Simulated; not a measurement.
AlSb under load (space group F-43m), r2SCAN with spin-orbit coupling, rigid bands. Condition of this run: hydrostatic pressure 2 GPa (the target of the relaxation). Band gap 1.25 eV, N_c = 4.21e19 cm⁻³ and N_v = 1.23e19 cm⁻³ at 300 K, conductivity masses of 0.356 mₑ (electrons) and 0.384 mₑ (holes). Take k_BT = 0.02585 eV.

Q: What thermal injection velocity √(2k_BT/πm) limits a ballistic channel?

A: 9.02e6 cm/s for electrons and 8.68e6 cm/s for holes, a ratio of √(m_h/m_e) = 1.04, for dilute carriers.

Q: A film of it is 8 nm thick. Estimate the confinement energies in an infinite well.

A: ħ²π²/(2m t²) = 0.376 eV·nm²/(m/mₑ × t²) gives 16.5 meV for electrons and 15.3 meV for holes, so the gap would widen to about 1.28 eV. Finite barriers and nonparabolic bands lower this, and with several valleys or bands the heaviest mass along the normal sets the lowest level, not this average.

Q: Find the intrinsic carrier density and the intrinsic Fermi level.

A: n_i = √(N_c N_v) exp(−E_g/2k_BT) = 2.28e19 × exp(−24.18) = 7.2e8 cm⁻³. The level lies (k_BT/2) ln(N_v/N_c) = -16 meV from mid-gap (positive towards the conduction band). Each 0.1 eV added to the gap lowers n_i by a factor of 6.9.

Rigid bands with the computed gap; masses take one relaxation time for all states.
